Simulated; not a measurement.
## HfN, response to strain

Base system: HfN in the rock salt structure (space group Fm-3m, No. 225; a = 4.5018 Å; relaxed with 0.1 eV smearing). Axes: x, y, z lie along the cube axes.

Strains are applied to the cell and any free atomic positions relax; under biaxial strain the out-of-plane vector relaxes too.

Level of theory: PBEsol (plane waves to 420 eV, PAW, spin-orbit coupling left out).

Candidates:
(a) biaxial strain −2.00 %, plane normal [001], relaxed out of plane
(b) biaxial strain −0.50 %, plane normal [001], relaxed out of plane
(c) biaxial strain −1.50 %, plane normal [001], relaxed out of plane

Notes on the quantities. in-plane stress: mean in-plane stress (compression positive).

Order them by in-plane stress, highest first.

(a) biaxial strain −2.00 %, plane normal [001], relaxed out of plane (+16.0 GPa), (c) biaxial strain −1.50 %, plane normal [001], relaxed out of plane (+11.6 GPa), (b) biaxial strain −0.50 %, plane normal [001], relaxed out of plane (+3.6 GPa)

No phonon test of stability was made. All final runs are without spin polarisation. An odd electron count without spin: HfN.

The program is a first-principles code.
